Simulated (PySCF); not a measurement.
Worked example: self-consistent single point of CaSe (Fm-3m, 2 atoms in the cell) in PySCF.

Method: PySCF with LDA, Gaussian basis gth-dzvp-molopt-sr, GTH pseudopotentials gth-pade, FFT density fitting with multigrid.

```yaml
crystal:
  lattice:
    - [0.00000, 2.96000, 2.96000]
    - [2.96000, 0.00000, 2.96000]
    - [2.96000, 2.96000, 0.00000]
  atoms:
    - { symbol: Ca, position: [0.00000, 0.00000, 0.00000] }
    - { symbol: Se, position: [0.50000, 0.50000, 0.50000] }
```

Reference input (self-consistent single point, DFT PBE, Gaussian basis gth-dzvp-molopt-sr, GTH pseudopotentials gth-pbe, FFT density fitting with multigrid): cell.basis = gth-dzvp-molopt-sr; cell.pseudo = gth-pbe; cell.ke_cutoff = 110 Ha; make_kpts mesh = 5 5 5; mf.xc = pbe; smearing.sigma = 0.000734986 Ha; smearing.method = fermi; cell.precision = 1e-07; solver class = KRKS; density fitting = multigrid_numint; mf.conv_tol = 1e-08 Ha; mf.max_cycle = 80. This run's input differs from it in these lines:

```diff
@@ -12,3 +12,3 @@
     basis='gth-dzvp-molopt-sr',
-    pseudo='gth-pbe',
+    pseudo='gth-pade',
     ke_cutoff=110,
@@ -21,3 +21,3 @@
 kmf = dft.KRKS(cell, kpts).multigrid_numint()
-kmf.xc = 'pbe'
+kmf.xc = 'lda,pw'
 kmf.conv_tol = 1e-08
```

Output, abridged:

```
init E= -46.4899947873461
    sigma = 0.000734986  Optimized mu = 0.257771822192  entropy = 4.36679447118e-17
nelec by numeric integration = 16.000000000000412
    Total E(T) = -46.3737729133444  Free energy = -46.3737729133444  E0 = -46.3737729133444
cycle= 1 E= -46.3737729133444  delta_E= 0.116  |g|= 0.191  |ddm|= 26.7
    sigma = 0.000734986  Optimized mu = 0.262561920786  entropy = 6.75116519544e-15
nelec by numeric integration = 16.000000000000494
    Total E(T) = -46.3740539081516  Free energy = -46.3740539081516  E0 = -46.3740539081516
cycle= 2 E= -46.3740539081516  delta_E= -0.000281  |g|= 0.0781  |ddm|= 0.411
   [... lines left out ...]
cycle= 6 E= -46.3741098913292  delta_E= -1.73e-07  |g|= 2.07e-05  |ddm|= 0.0243
    sigma = 0.000734986  Optimized mu = 0.24519633777  entropy = -0
nelec by numeric integration = 16.000000000000536
    Total E(T) = -46.3741098913313  Free energy = -46.3741098913313  E0 = -46.3741098913313
cycle= 7 E= -46.3741098913313  delta_E= -2.07e-12  |g|= 2.77e-07  |ddm|= 5.43e-05
    sigma = 0.000734986  Optimized mu = 0.24519631563  entropy = -0
nelec by numeric integration = 16.000000000000536
    Total E(T) = -46.3741098913313  Free energy = -46.3741098913313  E0 = -46.3741098913313
Extra cycle  E= -46.3741098913313  delta_E= 7.11e-15  |g|= 1.35e-07  |ddm|= 1.71e-06
converged SCF energy = -46.3741098913313
electrons per cell = 16.000000
highest filled level = 0.215432 Ha, lowest empty level = 0.290555 Ha
```

The run converged in 7 iterations. Against the reference run the gap on the mesh goes from 2.203 to 2.044 eV.

The starting cell has typed, rounded lattice constants, without a prior relaxation at this level. Values carry the incompleteness of an atom-centred basis.

Cost on one core of a shared machine: roughly 2 min.
